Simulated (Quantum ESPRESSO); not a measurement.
Worked example: self-consistent single point of Cl (P1, 4 atoms in the cell) in Quantum ESPRESSO.

Method: PBE, PseudoDojo standard norm-conserving (PBE) pseudopotentials (plane waves; Quantum ESPRESSO 7.5).

The change in words: lattice scaled by 0.98. Reference geometry:
```yaml
crystal:
  lattice:
    - [2.24000, -3.12000, 0.00000]
    - [2.24000, 3.12000, 0.00000]
    - [0.00000, 0.00000, 8.26000]
  atoms:
    - { symbol: Cl, position: [0.87731, 0.88016, 0.89943] }
    - { symbol: Cl, position: [0.62048, 0.61789, 0.39772] }
    - { symbol: Cl, position: [0.38146, 0.37820, 0.60284] }
    - { symbol: Cl, position: [0.12075, 0.12376, 0.10000] }
```

Reference input (self-consistent single point, DFT, PBE, plane waves, PseudoDojo standard norm-conserving (PBE) pseudopotentials): ecutwfc = 60 Ry; occupations = smearing; smearing = fermi-dirac; degauss = 0.00147 Ry; potentials = {Cl: Cl.upf}; K_POINTS = automatic 7 7 3 0 0 0; conv_thr = 1e-10 Ry; mixing_beta = 0.7. This run's input differs from it in these lines:

```diff
@@ -24,5 +24,5 @@
 CELL_PARAMETERS angstrom
-   2.2400000000    -3.1200000000     0.0000000000
-   2.2400000000     3.1200000000     0.0000000000
-   0.0000000000     0.0000000000     8.2600000000
+   2.1952000000    -3.0576000000     0.0000000000
+   2.1952000000     3.0576000000     0.0000000000
+   0.0000000000     0.0000000000     8.0948000000
 ATOMIC_POSITIONS crystal
```

The program printed (abridged):

```
     Self-consistent Calculation

     iteration #  1     ecut=    60.00 Ry     beta= 0.70

     Threshold (ethr) on eigenvalues was too large:
     Diagonalizing with lowered threshold

     total energy              =    -131.16109012 Ry
     estimated scf accuracy    <       0.10172795 Ry

     iteration #  2     ecut=    60.00 Ry     beta= 0.70

     total energy              =    -131.17058480 Ry
     estimated scf accuracy    <       0.00503601 Ry

     iteration #  3     ecut=    60.00 Ry     beta= 0.70
     c_bands:  1 eigenvalues not converged

     total energy              =    -131.17175453 Ry
     estimated scf accuracy    <       0.00065756 Ry

   [... 5 blocks of this kind left out ...]

     iteration #  9     ecut=    60.00 Ry     beta= 0.70

     total energy              =    -131.17192867 Ry
     estimated scf accuracy    <          6.0E-10 Ry

     iteration # 10     ecut=    60.00 Ry     beta= 0.70
     End of self-consistent calculation

     the Fermi energy is     2.2384 ev

!    total energy              =    -131.17192867 Ry
     estimated scf accuracy    <          4.2E-11 Ry
     smearing contrib. (-TS)   =       0.00000000 Ry
     internal energy E=F+TS    =    -131.17192867 Ry

     convergence has been achieved in  10 iterations

     Forces acting on atoms (cartesian axes, Ry/au):

     atom    1 type  1   force =    -0.02961878   -0.00010447   -0.04902193
     atom    2 type  1   force =     0.02023526    0.00008544   -0.03309568
     atom    3 type  1   force =    -0.02023153    0.00009780    0.03293929
     atom    4 type  1   force =     0.02961505   -0.00007876    0.04917832

     Total force =     0.097853     Total SCF correction =     0.000015

          total   stress  (Ry/bohr**3)                   (kbar)     P=       35.57
   0.00020781   0.00000012   0.00004325           30.57        0.02        6.36
   0.00000012   0.00011931  -0.00000005            0.02       17.55       -0.01
   0.00004325  -0.00000005   0.00039833            6.36       -0.01       58.60

   JOB DONE.
```

The run converged in 10 iterations. Against the reference run the free energy goes up by 25.8 meV/atom, the pressure goes from 1.39 to 3.56 GPa, the largest force goes from 0.614 to 1.476 eV/Å and the gap on the mesh goes from 2.539 to 2.768 eV. The full log also holds: “c_bands:  1 eigenvalues not converged”.

The starting cell has typed, rounded lattice constants, without a prior relaxation at this level. Its atoms were displaced at random from the sites of space group no. 64. For this run, on top of that: lattice scaled by 0.98. With a pressure of about 4 GPa the cell is away from its equilibrium volume at this level. Forces in this geometry exceed 1 eV/Å.
